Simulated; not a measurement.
Rock-salt LaSe was calculated with r²SCAN+rVV10 (plane waves, PAW).

Settings: plane-wave cutoff 560 eV, 16×16×16 k mesh, Fermi–Dirac smearing 0.05 eV, scalar-relativistic PAW data made under PBE.

Computed at the level's own relaxed cell.

**Question.** Estimate the equilibrium volume per atom, bulk modulus, lattice parameter a and pressure derivative B′ of the bulk modulus that the calculation returns.

**Answer.** 
equilibrium volume per atom: 28.10 Å³/atom
bulk modulus: 75.6 GPa
lattice parameter a: 6.081 Å
pressure derivative B′ of the bulk modulus: 4.5

The run finds no gap.

Spin–orbit coupling is not included; it can open a gap where bands touch, and shift volumes and moduli.

Computed values are for the static lattice.

Computing time: roughly 3 core-minutes.
